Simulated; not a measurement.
Defect: interstitial Li in BeTe (F-43m), charge state +1. Calculation: PBE, PAW (plane waves to 420 eV).

64-site cell at the relaxed PBE lattice, the Γ point alone, smearing 0.01 eV, spin-restricted, no finite-size correction. No zero-point or tunnelling terms. Spin-orbit coupling is left out. The charge state is imposed; whether it is stable for some Fermi level was not computed. Sites that were not tried may lie lower.

Barriers: single points on a 2×2×2 k-point mesh shifted by half a step at the bands' geometries.

The step: a direct jump of one Li atom; the atom moves 2.44 Å along (0.25, 0.25, -0.25) of the unit cell; the moving atom starts with neighbours 4 Be at 2.54; 6 Te at 2.85 Å and ends with 3 Be at 2.87, 3 Be at 2.88; 4 Te at 2.54 Å.

Task: What is the computed migration barrier of this step (PBE, PAW)?

Result: 0.73 eV forward and 0.34 eV backward. At the saddle the moving atom has neighbours 3 Be at 2.49; 3 Te at 2.46 Å. The saddle point's order was not checked, and it lies on a symmetry element of the cell, where a band can be held.
